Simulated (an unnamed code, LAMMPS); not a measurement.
## Σ99 (557) [1-10] symmetric tilt, annealed from start 1, in Ge (diamond structure)

Cell 40.53 × 16.29 × 26.83 Å, Ge736, 736 atoms. Prepared with Tersoff's 1989 multicomponent potential (SiCGe.tersoff) in LAMMPS: 40 ps at 1300 K, cooling over 40 ps and minimisation with the cell free along the normal, at the potential's lattice parameter; then scaled to the PBE one. 

That structure was relaxed on with the unnamed code with PBE, support functions at accuracy medium on the grid of 370 eV. Basis: localised support functions (accuracy medium) on a full density matrix. k-points: zone centre alone; occupations: Fermi-Dirac, 0.020 eV; spin polarisation not allowed. No spin-orbit coupling.

Q: What does DFT change in the classical structure?

A: The energy falls by 3.0 meV an atom over 4 steps; atoms move by 0.069 Å root mean square, 0.18 Å at most.
```json
[
 {"quantity": "4-fold atoms (%)", "classical minimum": "98.4", "after DFT steps": "98.4"},
 {"quantity": "5-fold atoms (%)", "classical minimum": "1.6", "after DFT steps": "1.6"},
 {"quantity": "spread of bond angles (°)", "classical minimum": "6.6", "after DFT steps": "7.0"},
 {"quantity": "energy over the crystal(s), each by its own level (eV/atom)", "classical minimum": "0.093", "after DFT steps": "0.058"}
]
```
